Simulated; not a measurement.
Start of a relaxation of (GaAs)11/(InAs)5 zinc blende (001) superlattice on GaAs:

```xyz
32
Lattice="4.0642 0.0000 0.0000 0.0000 4.0642 0.0000 0.0000 0.0000 47.8014" Properties=species:S:1:pos:R:3 pbc="T T T"
Ga     0.0000     0.0000     0.0000
As     2.0321     0.0000     1.4354
Ga     2.0321     2.0321     2.8709
As     0.0000     2.0321     4.3063
Ga     0.0000     0.0000     5.7418
As     2.0321     0.0000     7.1772
Ga     2.0321     2.0321     8.6126
As     0.0000     2.0321    10.0481
Ga     0.0000     0.0000    11.4835
As     2.0321     0.0000    12.9190
Ga     2.0321     2.0321    14.3544
As     0.0000     2.0321    15.7898
Ga     0.0000     0.0000    17.2253
As     2.0321     0.0000    18.6607
Ga     2.0321     2.0321    20.0962
As     0.0000     2.0321    21.5316
Ga     0.0000     0.0000    22.9670
As     2.0321     0.0000    24.4025
Ga     2.0321     2.0321    25.8379
As     0.0000     2.0321    27.2734
Ga     0.0000     0.0000    28.7088
As     2.0321     0.0000    30.1442
In     2.0321     2.0321    31.7664
As     0.0000     2.0321    33.3886
In     0.0000     0.0000    35.0108
As     2.0321     0.0000    36.6329
In     2.0321     2.0321    38.2551
As     0.0000     2.0321    39.8773
In     0.0000     0.0000    41.4995
As     2.0321     0.0000    43.1216
In     2.0321     2.0321    44.7438
As     0.0000     2.0321    46.3660
```

Method: PBE (plane waves to 420 eV, PAW). No spin–orbit coupling. Its k-point mesh 8×8×1, Fermi–Dirac width 0.01 eV.

Held fixed: cell quantities a, b, angles; free forces relaxed under 0.02 eV/Å.

Q: What does it relax into, and how much energy is released?

A: The energy falls by 0.051 eV, and the end has space group P-4m2, which the start had and the run cannot lower.

```xyz
32
Lattice="4.0642 0.0000 0.0000 0.0000 4.0642 0.0000 0.0000 0.0000 48.1864" Properties=species:S:1:pos:R:3 pbc="T T T"
Ga     0.0000     0.0000     0.1058
As     2.0321     0.0000     1.5435
Ga     2.0321     2.0321     2.9807
As     0.0000     2.0321     4.4163
Ga     0.0000     0.0000     5.8528
As     2.0321     0.0000     7.2884
Ga     2.0321     2.0321     8.7250
As     0.0000     2.0321    10.1608
Ga     0.0000     0.0000    11.5974
As     2.0321     0.0000    13.0336
Ga     2.0321     2.0321    14.4700
As     0.0000     2.0321    15.9064
Ga     0.0000     0.0000    17.3426
As     2.0321     0.0000    18.7792
Ga     2.0321     2.0321    20.2151
As     0.0000     2.0321    21.6516
Ga     0.0000     0.0000    23.0872
As     2.0321     0.0000    24.5237
Ga     2.0321     2.0321    25.9593
As     0.0000     2.0321    27.3966
Ga     0.0000     0.0000    28.8342
As     2.0321     0.0000    30.2585
In     2.0321     2.0321    31.9287
As     0.0000     2.0321    33.5859
In     0.0000     0.0000    35.2441
As     2.0321     0.0000    36.9038
In     2.0321     2.0321    38.5632
As     0.0000     2.0321    40.2226
In     0.0000     0.0000    41.8823
As     2.0321     0.0000    43.5405
In     2.0321     2.0321    45.1976
As     0.0000     2.0321    46.8678
```
